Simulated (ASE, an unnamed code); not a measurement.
One thermal frame of Si2Ni, cell Si64Ni32, first heated far above this temperature, then brought to it [in the CHGNet run: it was liquid; mean temperature 1352 K (target 1370 K); density 4.25 g/cm³, volume +13 % from the start crystal's; mean pressure -0.7 GPa against a target of 0], 1370 K, computed in the unnamed code (plane waves, PAW) at several levels on the same positions and k-sampling (one point, (1/4, 1/4, 1/4)); no spin polarisation or spin-orbit coupling.

The frame comes from MD with CHGNet (ASE). The base level is PBE (cutoff 420 eV), whose static pressure on this k-sampling is 0.4 GPa. On the run's last frame a denser k-mesh moved the forces by 0.054 eV/Å rms, the static pressure by 0.06 GPa and the free energy by 4 meV/atom, which is about how far such values are converged. That check is the base level's. Differences between levels on one k-sampling err less than the absolute values. Cutoffs of the other levels: 500 eV for r2SCAN, the files' default (420 eV for most) otherwise. Volume per atom 14.97 Å³.

```csv
level,static pressure less the base's (GPa),rms force change from the base (eV/Å),cost
PBE,0,0,(base)
r2SCAN,(withheld),(withheld),very roughly 5 core-minutes
PBEsol,(withheld),(withheld),around 70 core-seconds (rough)
LDA,(withheld),0.15,very roughly 70 core-seconds
```

**Question.** What belongs in the gaps?

**Answer.** 
- r2SCAN, static pressure less the base's (GPa): -3.0
- r2SCAN, rms force change from the base (eV/Å): 0.10
- PBEsol, static pressure less the base's (GPa): -3.9
- PBEsol, rms force change from the base (eV/Å): 0.07
- LDA, static pressure less the base's (GPa): -6.6

The unnamed code is an electronic-structure program.
